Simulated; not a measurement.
Base system: Pt in the fcc (Cu type) structure (space group Fm-3m, No. 225; a = 3.972 Å; relaxed with 0.1 eV smearing). Axes: x, y, z lie along the cube axes.

The values are results of PBE (plane waves to 420 eV, PAW, without spin-orbit coupling), not measurements.

Modification: uniaxial strain ε_xx = −3.09 %, all other strain components held at zero; the atoms relax in the strained cell.

Problem. Predict the stress tensor and what it implies for the stiffness.

Solution. Stress of the strained cell less that of the base (GPa, compression positive):
```
   10.4     0.0     0.0
    0.0     7.6     0.0
    0.0     0.0     7.6
```

Then −Δσ_ii/ε with ε = -0.0309 gives secant stiffness values (nonlinear terms included at this strain): C11 ≈ 337 GPa, C12 ≈ 245 GPa and C13 ≈ 245 GPa.

As a check, the harmonic strain energy −½ V₀ Δσ:ε is 16 meV/atom; the computed energy rise is 15 meV/atom.

Stability against distortions was not tested. The final runs are not spin-polarised.

The program is a quantum-chemistry and plane-wave code.
